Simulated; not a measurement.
# CdI2: strain along the normal

CdI2 (1T layered, P-3m1, 32.611 Å³/atom at rest, c along z) under an equal strain ε in the (0001) plane with the normal axis free, as in a coherent film. PBEsol-D3(BJ) in a plane-wave DFT program (PAW, default set), 420 eV, 9×9×5 Γ-centred mesh, Fermi-Dirac smearing 0.05 eV; ions are relaxed within the symmetry of each cell.

Here s stands for strain and y for normal strain.

| strain (%) | normal strain (%) |
|---|---|
| -3.00 | ? |
| -1.50 | 1.26 |
| -1.00 | 0.86 |
| -0.50 | 0.43 |
| 0.00 | 0.00 |
| 0.50 | -0.43 |
| 1.00 | -0.87 |
| 1.50 | -1.31 |

Q: Using a straight line, estimate the missing y at s = -3.00 from the other rows, showing the fit.

A: Means: s 0, y -0.009. About the means, the sum of products is -6.0150 and the sum of squares of s is 7.0000; the slope is their ratio. Least squares gives y = -0.009 - 0.8593·s. Residuals (row less fit): -0.020, 0.010, 0.009, 0.009, 0.009, -0.002, -0.012; standard error 0.013 (degrees of freedom: 5). The slope, -0.86 ± 0.01, is the elastic response of the normal axis, −2C13/C33. At the withheld row, y = -0.009 - 0.8593 × (-3.0) = 2.569%. The calculation gives 2.48%, 0.089% below the prediction (2.3 % of the range of y in the table). The row lies outside the fitted rows, so this is an extrapolation. From the scatter of the fitted rows alone, a prediction at this place has a standard error of 0.021%, so the miss is 4.2 times that.

One order more, fitted to all 13 runs of the series, follows each within 0.01, so the miss is the next term of a smooth law. Rows are the converged runs of the series near zero and its far end; series whose fitted rows scatter by over a few per cent of the range, as at a crossing or softening among them, aren't shown in this form. Most that stay on the fit to the last digits aren't either.
